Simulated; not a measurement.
We consider cubic perovskite CsPbF₃, described by r²SCAN (PAW).

Settings: plane-wave cutoff 560 eV, 8×8×8 k mesh, Fermi–Dirac smearing 0.01 eV, scalar-relativistic PAW data made under PBE.

Response to compression and expansion:

| V (Å³/atom) | P (GPa) | direct gap at Γ (eV) | smallest gap on the k mesh (eV) |
|---|---|---|---|
| 21.221 | 3.29 | 8.928 | 2.877 |
| 21.672 | 2.06 | 8.891 | 2.986 |
| 22.124 | 0.97 | 8.855 | 3.088 |
| 22.575 | 0.00 | 8.788 | 3.183 |
| 23.027 | -0.87 | 8.667 | 3.271 |
| 23.479 | -1.64 | 8.550 | 3.353 |
| 23.930 | -2.32 | 8.438 | 3.429 |

The fundamental gap (3.18 eV at the equilibrium volume, with added k points) lies elsewhere than Γ–Γ.

Spin–orbit coupling is not included; with these elements it can move the gap by several tenths of an eV or more.
